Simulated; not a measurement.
A run: P with a change (isotropic strain +0.89 %); plane-wave PAW DFT at the PBE-D3(BJ) level (420 eV), without spin-orbit coupling, earlier PAW set.

Input:

Input:
```yaml
crystal:
  lattice:
    - [1.6762585937, -5.1383311395, 0]
    - [1.6762585937, 5.1383311395, 0]
    - [0, 0, 4.1948559743]
  atoms:
    - { symbol: P, position: [0.8934563121, 0.1065436879, 0.0714971222] }
    - { symbol: P, position: [0.1065436879, 0.8934563121, 0.9285028778] }
    - { symbol: P, position: [0.3934563121, 0.6065436879, 0.4285028778] }
    - { symbol: P, position: [0.6065436879, 0.3934563121, 0.5714971222] }
basis: { ecutwfc: 420, ecutrho_ratio: 4, xc_grid: 2, fft_grid_basis: typed }
kpoints: { mp_grid: { grid: [18, 18, 14] } }
hamiltonian:
  xc: pbe
  dispersion: d3bj
  pseudopotentials: { paw: { folder: ./paw }, kind: paw }
scf: { occupations: { method: fermi_dirac, width: 0.1 }, convergence: { dr2_threshold: 0.0000000004 } }
relax: { f_tol: 0.005, max_steps: 50 }
output: { forces: true, stress: true }
checkpoint: { write: state.ck, write_every: 1000 }
```

Output (explanatory and most iteration lines left out):

```
Relaxation: its limit of steps is 50 (relax.max_steps)
Pseudopotential: P, paw, valence charge 5
Crystal: 4 atoms, lattice volume = 72.262 Å³
Basis set: ecut = 420 eV, 1407 PW (Γ), exchange–correlation on 80×80×60 points (8 copies of the dense FFT grid, shifted against one another)
Bands: 14, of which v1, the nominal top of the filled ones, is band 10 counted from 1 (9 counted from 0)
Symmetry: 8 space group operations
Space group: Cmce (ITA 64), of the structure as read, at distance tolerance 4.2e-5 Å
k-points: 728 of 4536
Functional: x = pbe(κ = 0.804, μ = 0.2195149727645171), c = pbe(β = 0.06672455060314922)
SCF iter   1: F=—  HF=-3024.275527 eV  |F-HF|=—  |Δ(HF+E_count)|=         —  Δρ=3.84e-2  dr2=6.73e-1  ethr=3.10e-3  ⟨swp⟩=7.3  Hψ=78026  notcnv=0
SCF iter   2: F=—  HF=-3024.193904 eV  |F-HF|=—  |Δ(HF+E_count)|=   8.16e-2  Δρ=2.31e-2  dr2=2.60e-1  ethr=3.10e-3  ⟨swp⟩=1.1  Hψ=16102  notcnv=0
SCF 1 converged in 9 iterations: F = -3024.147287 eV  dr2 = 4.80e-11
relax step   1: F+E_penalty+E_count = -3024.14728685 eV  Δ(F+E_penalty+E_count) = +0.000e0 eV  max|allowed force component| = 1.680e-1 eV/Å  Δτ_max = 0.0000 Å  (9 SCF iters, accepted)
Crystal: 4 atoms, lattice volume = 72.262 Å³
SCF iter   1: F=—  HF=-3024.152956 eV  |F-HF|=—  |Δ(HF+E_count)|=         —  Δρ=8.66e-4  dr2=4.06e-4  ethr=1.85e-6  ⟨swp⟩=3.5  Hψ=53088  notcnv=0
SCF iter   2: F=—  HF=-3024.152879 eV  |F-HF|=—  |Δ(HF+E_count)|=   7.71e-5  Δρ=5.02e-4  dr2=1.42e-4  ethr=1.85e-6  ⟨swp⟩=1.0  Hψ=10196  notcnv=0
SCF 2 converged in 6 iterations: F = -3024.152848 eV  dr2 = 2.65e-10
relax step   2: F+E_penalty+E_count = -3024.15284771 eV  Δ(F+E_penalty+E_count) = -5.561e-3 eV  max|allowed force component| = 6.831e-2 eV/Å  Δτ_max = 0.0092 Å  (6 SCF iters, accepted)
Crystal: 4 atoms, lattice volume = 72.262 Å³
SCF iter   1: F=—  HF=-3024.153804 eV  |F-HF|=—  |Δ(HF+E_count)|=         —  Δρ=5.33e-4  dr2=1.55e-4  ethr=7.54e-6  ⟨swp⟩=3.5  Hψ=35996  notcnv=0
SCF iter   2: F=—  HF=-3024.153776 eV  |F-HF|=—  |Δ(HF+E_count)|=   2.83e-5  Δρ=3.10e-4  dr2=5.48e-5  ethr=7.76e-7  ⟨swp⟩=1.3  Hψ=16952  notcnv=0
SCF 3 converged in 6 iterations: F = -3024.153765 eV  dr2 = 1.10e-10
relax step   3: F+E_penalty+E_count = -3024.15376479 eV  Δ(F+E_penalty+E_count) = -9.171e-4 eV  max|allowed force component| = 8.416e-4 eV/Å  Δτ_max = 0.0056 Å  (6 SCF iters, accepted)
SCF converged after 6 iterations
Free energy (F): -3024.153765 eV
Internal energy: -3024.146866 eV  (E = F + TS)
E sigma→0 (E₀):  -3024.150315 eV
Entropy (-TS):   -0.006899 eV (-1.725 meV/atom)
Fermi energy:    8.247947 eV
  E_disp       = -1.553488  (pairwise vdW)
--- Forces (eV/Å), atoms counted from 1 ---
  atom   1  P      0.00000000     0.00046060    -0.00084156
  atom   2  P      0.00000000    -0.00046060     0.00084156
  atom   3  P      0.00000000     0.00046060     0.00084156
  atom   4  P     -0.00000000    -0.00046060    -0.00084156
--- Stress (GPa, compression-positive) ---
       -2.056325       0.000000       0.000000
        0.000000      -0.640471       0.000000
        0.000000       0.000000      -0.746969
  P = ⅓ Tr σ = -1.1479 GPa (-11.479 kbar)
--- Relaxed structure (3 steps of the walk, 3 accepted, 0 SCFs on fresh bases) ---
  atoms:
    - { symbol: P, position: [0.8946574354852015, 0.10534256451479834, 0.0734544335366716] }
    - { symbol: P, position: [0.10534256451479834, 0.8946574354852015, 0.9265455664633282] }
    - { symbol: P, position: [0.39465743548520155, 0.6053425645147983, 0.4265455664633283] }
    - { symbol: P, position: [0.6053425645147983, 0.39465743548520155, 0.5734544335366715] }
```

Stability against distortions was not tested. The cell was made from P in the black-P type structure (space group Cmce, No. 64; layered, stacked along the Cartesian y axis) by this change: isotropic strain +0.89 %.
